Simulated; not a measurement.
Consider TiS₂ in the CdI2 type structure (space group P-3m1, No. 164; a = 3.4100 Å, c = 5.7407 Å; layered, stacked along the Cartesian z axis). Axes: x lies along a and z along c of the hexagonal cell.

Computed with an electronic-structure code, r2SCAN+rVV10, PAW, cutoff 500 eV, scalar-relativistic without spin-orbit coupling.

For the base:

```
Quantity                             Result
---------------------  --------------------
Band gap                            0.13 eV
Valence-band top at Γ  0.00, 0.00, -0.15 eV
```

Perturbation: biaxial strain +0.80 %, plane normal [001], relaxed out of plane (Cartesian); in-plane vectors clamped, the third vector and the atoms free.

**Question.** What happens to the out-of-plane strain, band gap, valence-band top at Γ and in-plane stress?

**Answer.** The out-of-plane strain comes out as -0.38 %; the band gap rises by 0.10 eV (0.13 eV → 0.23 eV); the valence-band top at Γ (three highest levels, from the VBM) changes from 0.00, 0.00, -0.15 eV to 0.00, 0.00, -0.04 eV; the mean in-plane stress (compression positive) is -1.4 GPa.

Stability against distortions was not tested. All final runs are without spin polarisation. A zero or small gap of TiS2 can be the functional's error rather than a property of the material.
